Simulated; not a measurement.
wurtzite InP, (0001) cell, strained to AlAs (InP held in this type, which need not be the stable form; held in plane at the lattice of AlAs): strain -3.92 and -3.92 % in plane, +2.17 % along the normal after relaxing.

```xyz
4
Lattice="4.0421 0.0000 0.0000 -2.0210 3.5006 0.0000 0.0000 0.0000 7.0520" Properties=species:S:1:pos:R:3 pbc="T T T"
In     0.0000     2.3337     0.0422
P      0.0000     2.3337     2.6094
In     2.0210     1.1669     3.5682
P      2.0210     1.1669     6.1354
```

Values marked by level come from PBE (plane waves to 420 eV, PAW); HSE06 (plane waves to 420 eV, PAW); HSE06 with spin-orbit coupling (plane waves to 420 eV, PAW). Geometries and values that name no level are of the first. Values not marked SOC have no spin–orbit coupling; PBE gaps are too small against experiment. The PBE relaxations of InP and AlAs that set the strains used a 9×9×5 k-point mesh; Fermi–Dirac width 0.01 eV. HSE06 ran on meshes of its own (6×6×3); its edges and gaps are taken over the mesh and over extra points off it, mostly where PBE has its edges.

All levels ran on one geometry.

| level | mesh | gap (eV) | valence edge over the mean potential (eV) | conduction edge (eV) |
|---|---|---|---|---|
| HSE06 | 6×6×3 | 1.25 | 3.53 | 4.78 |
| HSE06+SOC | 6×6×3 | 1.21 | 3.57 | 4.78 |
